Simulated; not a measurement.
Start of a relaxation of (Al,Si)(N,C) alloy cell Al7CN7Si (wurtzite start), prepared with a machine-learned potential:

```yaml
crystal:
  lattice:
    - [6.25348, -0.00041, 0.00040]
    - [-3.12709, 5.41547, -0.00040]
    - [0.00064, -0.00037, 10.05291]
  atoms:
    - { symbol: Al, position: [0.16897, 0.33407, 0.99849] }
    - { symbol: Al, position: [0.16774, 0.33502, 0.49770] }
    - { symbol: Al, position: [0.16616, 0.83384, 0.99780] }
    - { symbol: Al, position: [0.16820, 0.83181, 0.50166] }
    - { symbol: Al, position: [0.66506, 0.33494, 0.99554] }
    - { symbol: Si, position: [0.66557, 0.33443, 0.49590] }
    - { symbol: Al, position: [0.66593, 0.83103, 0.99849] }
    - { symbol: Al, position: [0.66499, 0.83226, 0.49770] }
    - { symbol: Al, position: [0.33567, 0.16668, 0.25127] }
    - { symbol: Al, position: [0.33182, 0.16349, 0.74580] }
    - { symbol: Al, position: [0.33258, 0.66742, 0.25020] }
    - { symbol: Al, position: [0.33214, 0.66786, 0.75196] }
    - { symbol: Al, position: [0.83123, 0.16877, 0.24982] }
    - { symbol: Si, position: [0.83402, 0.16598, 0.75109] }
    - { symbol: Al, position: [0.83332, 0.66433, 0.25127] }
    - { symbol: Al, position: [0.83651, 0.66818, 0.74580] }
    - { symbol: N, position: [0.16343, 0.33301, 0.18612] }
    - { symbol: N, position: [0.14698, 0.32614, 0.69547] }
    - { symbol: N, position: [0.16732, 0.83268, 0.18436] }
    - { symbol: N, position: [0.16885, 0.83115, 0.69525] }
    - { symbol: N, position: [0.66849, 0.33152, 0.18032] }
    - { symbol: N, position: [0.67754, 0.32246, 0.69239] }
    - { symbol: N, position: [0.66699, 0.83657, 0.18612] }
    - { symbol: N, position: [0.67386, 0.85302, 0.69547] }
    - { symbol: C, position: [0.34503, 0.17197, 0.44567] }
    - { symbol: N, position: [0.33348, 0.16810, 0.93480] }
    - { symbol: N, position: [0.33346, 0.66654, 0.44127] }
    - { symbol: N, position: [0.33426, 0.66573, 0.93842] }
    - { symbol: N, position: [0.82694, 0.17306, 0.44348] }
    - { symbol: N, position: [0.83352, 0.16648, 0.92792] }
    - { symbol: C, position: [0.82803, 0.65497, 0.44567] }
    - { symbol: N, position: [0.83190, 0.66652, 0.93480] }
```

These are PBE (plane waves to 420 eV, PAW) values and carry that method's errors. Scalar-relativistic, without spin–orbit coupling. Its k-point mesh 4×4×2, Fermi–Dirac width 0.01 eV.

Held fixed: nothing of the cell; free forces relaxed under 0.03 eV/Å.

Q: What does it relax into, and how much energy is released?

A: The energy falls by 0.063 eV, and the end has space group Cm, which the start had and the run cannot lower.

```yaml
crystal:
  lattice:
    - [6.26745, 0.00562, 0.00283]
    - [-3.12886, 5.43058, -0.00283]
    - [0.00455, -0.00263, 10.01592]
  atoms:
    - { symbol: Al, position: [0.16928, 0.33418, 0.99855] }
    - { symbol: Al, position: [0.16723, 0.33541, 0.49659] }
    - { symbol: Al, position: [0.16578, 0.83422, 0.99765] }
    - { symbol: Al, position: [0.16936, 0.83064, 0.50051] }
    - { symbol: Al, position: [0.66411, 0.33589, 0.99590] }
    - { symbol: Si, position: [0.66651, 0.33349, 0.49583] }
    - { symbol: Al, position: [0.66582, 0.83072, 0.99855] }
    - { symbol: Al, position: [0.66459, 0.83277, 0.49659] }
    - { symbol: Al, position: [0.33518, 0.16656, 0.25139] }
    - { symbol: Al, position: [0.32985, 0.16048, 0.74353] }
    - { symbol: Al, position: [0.33222, 0.66778, 0.24977] }
    - { symbol: Al, position: [0.33112, 0.66888, 0.75282] }
    - { symbol: Al, position: [0.83104, 0.16896, 0.24835] }
    - { symbol: Si, position: [0.83386, 0.16614, 0.75031] }
    - { symbol: Al, position: [0.83344, 0.66482, 0.25139] }
    - { symbol: Al, position: [0.83952, 0.67015, 0.74353] }
    - { symbol: N, position: [0.16351, 0.33237, 0.18774] }
    - { symbol: N, position: [0.14749, 0.32676, 0.69508] }
    - { symbol: N, position: [0.16628, 0.83372, 0.18609] }
    - { symbol: N, position: [0.16955, 0.83045, 0.69485] }
    - { symbol: N, position: [0.66723, 0.33277, 0.18261] }
    - { symbol: N, position: [0.67740, 0.32260, 0.68879] }
    - { symbol: N, position: [0.66763, 0.83649, 0.18774] }
    - { symbol: N, position: [0.67324, 0.85251, 0.69508] }
    - { symbol: C, position: [0.34697, 0.17128, 0.44851] }
    - { symbol: N, position: [0.33326, 0.16794, 0.93458] }
    - { symbol: N, position: [0.33436, 0.66564, 0.44137] }
    - { symbol: N, position: [0.33399, 0.66601, 0.94046] }
    - { symbol: N, position: [0.82658, 0.17342, 0.44254] }
    - { symbol: N, position: [0.83282, 0.16718, 0.92821] }
    - { symbol: C, position: [0.82872, 0.65303, 0.44851] }
    - { symbol: N, position: [0.83206, 0.66674, 0.93458] }
```
